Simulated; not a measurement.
Consider ZrSe2 in the CdI2 type structure (space group P-3m1, No. 164; layered, stacked along the Cartesian z axis).

```xyz
3
Lattice="3.6619 0.0000 0.0000 -1.8310 3.1713 0.0000 0.0000 0.0000 5.8419" Properties=species:S:1:pos:R:3 pbc="T T T"
Zr     0.0000     0.0000     0.0000
Se     0.0000     2.1142     1.6066
Se     1.8310     1.0571     4.2353
```

All numbers come from plane-wave PAW DFT at the PBEsol-D3(BJ) level (unnamed code 420 eV), no spin-orbit coupling. This level binds the layers too tightly: the relaxed cell is clearly smaller than that of real ZrSe2, and its bands overlap (a semimetal), whereas the real crystal is a semiconductor. The response to pressure below is that of this contracted cell.

Before the change:

- c/a ratio = 1.595
- Lattice parameter a = 366.2 pm

Perturbation: a hydrostatic pressure of 0.7 GPa.

Question: How does this affect the c/a ratio?

Answer: The c/a ratio shrinks by 0.003 (1.595 → 1.592).

Question: Predict the new lattice parameter a.

Answer: The lattice parameter a drops by 1.5 pm (366.2 pm → 364.7 pm).

Load acts through the strain it causes; cell and atoms are relaxed under it. Stability against distortions was not tested. All final runs are without spin polarisation.
